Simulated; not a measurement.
Base system: CsPbCl₃ in the cubic perovskite structure (space group Pm-3m, No. 221; a = 5.7357 Å).

Now apply this change: every lattice vector is shortened by 1.20 %; the atoms relax in the strained cell.

Levels (PAW, earlier PAW set): PBE (420 eV, no SOC); r2SCAN (500 eV, no spin-orbit coupling); HSE06 (420 eV, without spin-orbit coupling); PBE+SOC (420 eV, with spin-orbit coupling).

One geometry, relaxed with PBE, under each level:

```csv
level,band gap,lowest conduction level above the VBM at special points,electron mass,hole mass,pressure
PBE,2.08 eV,R 2.08 eV; M 2.63 eV; X 3.09 eV; Γ 3.51 eV,–,0.20 mₑ (at R),0.86 GPa
r2SCAN,…,…,–,–,…
HSE06,2.77 eV,R 2.77 eV; M 3.35 eV; X 3.84 eV; Γ 4.25 eV,–,–,–
PBE+SOC,0.85 eV,R 0.85 eV; M 1.74 eV; X 2.68 eV; Γ 3.48 eV,0.17 mₑ (at R),0.16 mₑ (at R),0.76 GPa
```

Q: Give the withheld r2SCAN results.

A: 
- r2SCAN, band gap: 2.45 eV
- r2SCAN, lowest conduction level above the VBM at special points: R 2.45 eV; M 3.01 eV; X 3.49 eV; Γ 3.98 eV
- r2SCAN, pressure: 0.09 GPa

Single points use the geometry relaxed with PBE. Their cutoffs differ, which shifts pressures a little. HSE06 was sampled on its mesh, a few special points and the semilocal edge points, so its gap is an upper bound. Differences between runs with and without spin-orbit coupling are approximate. With Pb present, leaving out spin-orbit coupling can change the band edges. Masses are band curvatures over ±0.01 Å⁻¹ around the edge. No phonon test of stability was made. Many cubic perovskites are stable only at high temperature; tilts and polar distortions were not tested. This is not the structure that CsPbCl3 has at room temperature and ambient pressure.
